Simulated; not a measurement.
A self-consistent single point of the (001) slab of CaB6 (cut from a parent of space group no. 221; 14 atoms in the cell) with the unnamed code.

Level of theory: PBE, PAW files (plane waves; the unnamed code).

The change in words: lattice scaled in the plane by 0.97; basis.ecutwfc: 420 eV → 250 eV. Reference geometry:
```
CaB6
1.0
    4.23528     0.00000     0.00000
    0.00000     4.23528     0.00000
    0.00000     0.00000    23.44220
Ca B
2 12
Direct
  0.00000   0.00000   0.48220
  0.00000   0.00000   0.65873
  0.20168   0.50000   0.39393
  0.79832   0.50000   0.39393
  0.50000   0.20168   0.39393
  0.50000   0.79832   0.39393
  0.50000   0.50000   0.34126
  0.50000   0.50000   0.44659
  0.20168   0.50000   0.57047
  0.79832   0.50000   0.57047
  0.50000   0.20168   0.57047
  0.50000   0.79832   0.57047
  0.50000   0.50000   0.51780
  0.50000   0.50000   0.62313
```

Reference input (self-consistent single point, DFT, PBE, plane waves, PAW files): basis.ecutwfc = 420 eV; kpoints.mp_grid.grid = 10 10 1; hamiltonian.xc = pbe; hamiltonian.pseudopotentials = {kind: paw} (the program's default PAW files); scf.occupations.method = methfessel_paxton; scf.occupations.width = 0.05 eV. This run's input differs from it in these lines:

Unnamed-code input:
```diff
@@ -2,4 +2,4 @@
   lattice:
-    - [4.23527900, 0.00000000, 0.00000000]
-    - [0.00000000, 4.23527900, 0.00000000]
+    - [4.10822100, 0.00000000, 0.00000000]
+    - [0.00000000, 4.10822100, 0.00000000]
     - [0.00000000, 0.00000000, 23.44220000]
@@ -21,3 +21,3 @@
 basis:
-  ecutwfc: 420.0 eV
+  ecutwfc: 250.0 eV
 kpoints:
```

Output, abridged:

```
SCF iter   1: F=—  HF=-5517.037992 eV  |F-HF|=—  |Δ(HF+E_count)|=         —  Δρ=6.01e-2  dr2=4.44e1  ethr=3.10e-3  ⟨swp⟩=11.6  Hψ=6144  notcnv=0  defer=41
all-band conjugate gradients solve this SCF's bands
preconditioner: auto → Resta (q_TF=auto, 1.970 Å⁻¹)
SCF iter   2: F=—  HF=-5505.277384 eV  |F-HF|=—  |Δ(HF+E_count)|=    1.18e1  S|Δr|=    0.00e0  Δρ=4.01e-2  dr2=5.83e1  ethr=3.10e-3  ⟨swp⟩=5.6  Hψ=2485  notcnv=0  defer=179
   [... lines left out ...]
SCF iter  14: F=—  HF=-5502.738727 eV  |F-HF|=—  |Δ(HF+E_count)|=   1.46e-4  S|Δr|=    0.00e0  Δρ=1.38e-5  dr2=1.52e-6  ethr=5.89e-8  ⟨swp⟩=1.6  Hψ=926  notcnv=0  defer=148
SCF iter  15: F=—  HF=-5502.738727 eV  |F-HF|=—  |Δ(HF+E_count)|=   8.38e-8  S|Δr|=    0.00e0  Δρ=4.71e-6  dr2=1.52e-7  ethr=2.71e-9  ⟨swp⟩=2.0  Hψ=1052  notcnv=0  defer=148
SCF iter  16: F=-5502.738727 eV  HF=-5502.738727 eV  |F-HF|=1.11e-8  |Δ(HF+E_count)|=   3.63e-8  S|Δr|=    0.00e0  Δρ=2.86e-6  dr2=9.89e-8  ethr=1.79e-10  ⟨swp⟩=28.5  Hψ=8253  notcnv=0
SCF 1 converged in 16 iterations: F = -5502.738727 eV  dr2 = 9.89e-8
Stability not checked (fill_not_monotonic)
Free energy (F): -5502.738727 eV
Internal energy: -5502.738735 eV  (E = F + TS)
E sigma→0 (E₀):  -5502.738729 eV
Entropy (-TS):   0.000008 eV (0.001 meV/atom)
Fermi energy:    0.802429 eV
--- Forces (eV/Å), atoms counted from 1 ---
  atom   1  Ca     0.00000000     0.00000000    -0.60408753
  atom   2  Ca    -0.00000000     0.00000000    -1.34014832
  atom   3  B     -1.33201642     0.00000000    -0.52606563
  atom   4  B      1.33201642     0.00000000    -0.52606563
   [... lines left out ...]
  atom  14  B      0.00000000     0.00000000     1.09325180
--- Stress (GPa, compression-positive) ---
        2.238748       0.000000       0.000000
        0.000000       2.238748       0.000000
        0.000000       0.000000      -3.555233
  P = ⅓ Tr σ = 0.3074 GPa (3.074 kbar)
  The stress holds the Pulay correction. Without it, at fixed plane waves, as pw.x and ABINIT print it: P = -2.9881 GPa
```

The run converged in 16 iterations. Against the reference run the free energy rises by 130 meV/atom and the largest force goes from 4.535 to 4.169 eV/Å.

The starting cell comes from a database of computed structures (which also holds hypothetical and non-ambient phases and stackings), without a prior relaxation at this level. The slab is cut from that crystal, and its faces are unrelaxed. Its lattice was rescaled in the plane by a random factor within 2.5 % of one. For this run, on top of that: lattice scaled in the plane by 0.97. Spin polarisation is off, though cut faces can carry moments; the gap on this k-mesh is only 0.04 eV, less than the smearing width. The two faces of this cut differ, and no dipole correction was used. Forces in this geometry exceed 1 eV/Å. The cutoff lies below the one recommended for these files, so the energy difference from the reference run mixes the effect of the strain with basis-set error.
